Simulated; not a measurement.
Starting geometry of a relaxation of a model of amorphous Ti$_{22}$O$_{40}$, as a machine-learned potential (CHGNet) left it. It is a model cell: composition and starting density were chosen by hand, and all elements were melted together. Formal charges leave 8 electrons over.

```xyz
62
Lattice="9.1292 0.0000 0.0000 0.0000 9.1292 0.0000 0.0000 0.0000 9.1292" Properties=species:S:1:pos:R:3 pbc="T T T"
Ti     3.6569     4.7915     4.1184
Ti     8.5767     5.9863     6.6692
Ti     5.4408     2.5972     2.2008
Ti     6.3377     8.3985     5.7167
Ti     2.3993     1.7416     6.6434
Ti     8.1622     8.9955     8.7666
Ti     1.9956     3.9080     1.6333
Ti     7.4920     7.7394     2.0709
Ti     0.3157     8.9571     5.4667
Ti     2.9206     4.7034     7.8070
Ti     6.6117     3.0702     8.3988
Ti     6.4123     5.6679     4.3298
Ti     8.1969     2.4886     5.0083
Ti     0.1669     5.7072     3.6859
Ti     1.3577     8.6801     2.0381
Ti     2.5616     1.7342     3.3841
Ti     7.7627     5.1449     0.7052
Ti     1.9306     7.7634     7.9037
Ti     8.7243     2.1933     1.9578
Ti     4.8487     3.0734     6.2246
Ti     4.6835     8.3134     3.1477
Ti     4.9929     0.0796     8.8414
O      5.6934     8.3703     1.3873
O      7.6721     0.5221     5.1014
O      6.2863     4.0854     1.0149
O      2.0433     3.1485     7.8323
O      0.4393     2.6564     3.6212
O      0.3543     7.1313     2.3805
O      4.6921     8.5823     5.1116
O      8.8001     8.0073     7.1501
O      0.2817     6.9619     5.0262
O      2.0195     8.9624     6.5045
O      0.0878     4.0874     1.3178
O      4.8377     4.0273     7.8230
O      8.4244     0.2561     1.8335
O      7.9932     1.8156     8.9975
O      6.3739     8.8736     7.7000
O      3.0526     8.0881     2.2572
O      1.3751     0.2111     3.8910
O      0.4325     1.7891     6.1043
O      7.7179     7.0171     0.3125
O      1.8677     4.9986     3.3346
O      3.4649     4.9224     5.9375
O      8.2713     4.6417     5.0759
O      6.6946     2.6771     6.4475
O      4.4345     1.1035     3.0218
O      7.8449     4.6789     8.0000
O      3.6538     7.9613     8.4553
O      1.0363     8.6676     0.1004
O      7.1233     2.3957     3.0442
O      5.3509     1.8081     0.5132
O      4.1733     1.4593     7.2370
O      3.6727     3.4382     2.5776
O      6.6204     7.7489     3.7627
O      1.6776     1.8503     1.6088
O      5.4459     3.9806     4.4528
O      4.6143     6.2465     3.5718
O      1.4148     5.9999     7.4753
O      6.6857     6.5286     6.0424
O      2.7866     5.0670     0.5171
O      7.5177     5.6733     2.7350
O      3.1136     2.5117     5.0913
```

All values below come from PBE, scalar-relativistic without spin-orbit coupling (plane waves to 420 eV, PAW). Sampling: the zone centre alone; Fermi-Dirac width 0.02 eV; no spin polarisation. The cell may change its volume, not its shape.

Neighbours within Ti-Ti 3.12 Å, Ti-O 2.42 Å, O-O 1.58 Å count as bonded. Two cations that share two anions don't count as bonded, nor two that share one unless they lie closer than Ti-Ti 3.04 Å.

Problem. What does the relaxation do?

Solution. The energy falls by 25 meV/atom in 23 steps, and the largest force component goes from 0.80 to 0.028 eV/Å. Self-consistency was reached. The volume changes by -1.2 %, to 751.9 Å³ (the energy change holds a step of up to some meV/atom where a fresh plane-wave basis is taken at the new cell). Stress components of up to 2.5 GPa stay. Mean coordination at one set of cut-offs (metal atoms count anions alone where O, N, F or Cl are present): Ti 5.55 to 5.50, O 3.05 to 3.02. A later run seeded with moments kept them and lay lower, so this end isn't the lowest state found.

Problem. How do the atoms move (Å, apart from the cell's own change and a common shift)?

Solution. 
| atom | dx | dy | dz |
|---|---|---|---|
| O27 | -0.27 | 0.63 | 0.02 |
| Ti16 | 0.38 | -0.30 | -0.14 |
| O38 | -0.02 | 0.46 | 0.17 |
| Ti22 | -0.17 | 0.19 | -0.33 |
| O46 | 0.40 | -0.01 | 0.08 |
| O23 | 0.00 | -0.30 | 0.23 |
| Ti14 | 0.00 | -0.32 | 0.02 |
| O26 | -0.12 | -0.14 | 0.21 |
| O44 | -0.23 | 0.05 | 0.14 |
| O43 | -0.17 | -0.18 | -0.08 |
| O62 | -0.05 | -0.22 | -0.14 |
| Ti11 | 0.11 | 0.16 | -0.17 |
| O42 | 0.14 | 0.05 | -0.19 |
| Ti10 | 0.00 | -0.21 | -0.06 |
| O54 | 0.10 | -0.06 | 0.18 |
| O39 | -0.14 | 0.16 | 0.00 |
| O55 | -0.07 | 0.02 | 0.19 |
| O36 | -0.01 | 0.16 | 0.13 |
| O60 | 0.15 | -0.12 | -0.05 |
| Ti15 | -0.19 | -0.01 | 0.06 |
| Ti20 | -0.14 | -0.03 | -0.12 |
| O33 | 0.08 | 0.11 | -0.11 |
| Ti6 | 0.01 | -0.11 | 0.13 |
| O57 | -0.03 | 0.05 | 0.16 |
| O51 | -0.13 | -0.11 | 0.00 |
| O37 | 0.08 | 0.13 | 0.06 |
| O40 | -0.02 | 0.13 | -0.09 |
| Ti12 | 0.03 | 0.06 | 0.13 |
| Ti5 | -0.13 | 0.07 | -0.02 |
| Ti19 | 0.01 | 0.00 | -0.15 |
| O53 | 0.06 | -0.12 | -0.04 |
| O29 | 0.06 | 0.07 | 0.10 |
| Ti8 | -0.02 | -0.12 | 0.07 |
| O59 | 0.00 | 0.05 | 0.13 |
| O41 | 0.09 | 0.06 | -0.08 |
| O50 | 0.05 | -0.03 | -0.11 |
| Ti3 | 0.07 | 0.02 | -0.10 |
| Ti17 | 0.02 | 0.08 | 0.09 |
| O34 | 0.04 | -0.04 | -0.10 |
| O28 | 0.02 | -0.08 | 0.07 |
| Ti2 | 0.09 | 0.05 | -0.01 |
| O61 | -0.03 | -0.09 | 0.05 |
| Ti4 | 0.06 | 0.06 | 0.07 |
| O25 | 0.02 | -0.03 | -0.10 |
| Ti21 | 0.06 | -0.05 | 0.07 |
| O52 | -0.02 | -0.08 | -0.05 |
| Ti9 | 0.02 | -0.07 | -0.06 |
| O31 | -0.08 | -0.02 | -0.04 |
| Ti13 | -0.04 | 0.06 | -0.05 |
| Ti7 | 0.06 | -0.02 | -0.06 |
| O35 | -0.07 | -0.04 | 0.00 |
| O45 | -0.04 | -0.07 | -0.02 |
| O47 | -0.01 | 0.04 | -0.05 |
| Ti1 | 0.01 | -0.04 | -0.04 |
| O30 | 0.04 | 0.03 | 0.03 |
| O49 | 0.01 | 0.04 | 0.04 |
| O24 | 0.04 | 0.02 | -0.02 |
| Ti18 | -0.04 | 0.02 | -0.02 |
| O48 | -0.04 | 0.01 | 0.00 |
| O32 | 0.01 | 0.02 | -0.03 |
| O58 | -0.01 | -0.03 | -0.01 |
| O56 | -0.01 | 0.00 | -0.01 |
